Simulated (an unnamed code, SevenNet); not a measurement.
For WO3 (P6/mmm, No. 191, 12 atoms in the cell; start mp-545665; a measured phase of this formula has another space group), the machine-learned potential SevenNet-0 (trained on PBE and PBE+U data) gives:

| Item | Value |
|---|---|
| lattice constant a | 7.506 Å |
| lattice parameter c | 3.861 Å |

What does LDA (unnamed code, plane waves, PAW) give for the same quantities?


- lattice constant a: 7.347 Å (falls by 2.1 %)
- lattice parameter c: 3.777 Å (falls by 2.2 %)

Changes are worked out from the printed values.

Unless a cell is named, each level is at its own relaxed cell (SevenNet-0 15.70, LDA 14.71 Å³/atom).

Levels without +SOC leave out spin–orbit coupling, which shifts energies and cells of such heavy elements.

Caveats: the relaxation could not lower the start's symmetry, so the cell can be a saddle point above a distorted one (SevenNet-0, LDA). The unnamed code's density-functional and Hartree–Fock values are scalar-relativistic unless marked +SOC, with PAW data made under PBE.

A start named mp-… is a Materials Project structure, which need not be a measured phase.
